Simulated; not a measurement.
Y on the Ga site + N vacancy (Y_Ga+V_N) in wurtzite GaN (the name describes the start): one set of geometries, relaxed with PBE, evaluated (PAW, plane waves to 420 eV, 500 eV under r2SCAN) with PBE, r2SCAN.

Details: 96-site cell; 2×2×2 shifted k-points; start: the Ga site; N 1.97 Å away; not converged in cell size; relaxed from one start, so a lower configuration may exist; flagged in the runs: a host whose relaxation on this sampling wasn't shown to rest.

| quantity | PBE | r2SCAN |
|---|---|---|
| host gap (eV) | 1.71 | ___ |
| ε(+2/+1) above the VBM (eV) | not bound | not settled |
| ε(+1/0) above the VBM (eV) | not bound | not settled |
| ε(0/−1) above the VBM (eV) | not bound | not settled |

Q: Given the lower rungs, what does r2SCAN give?

A: 
- host gap (eV), r2SCAN: 2.12

"Not bound" means that the carrier spreads over host band states in this cell; a shallow level, bound over tens of ångströms, can't be resolved here.

The program is a quantum-chemistry and plane-wave code.
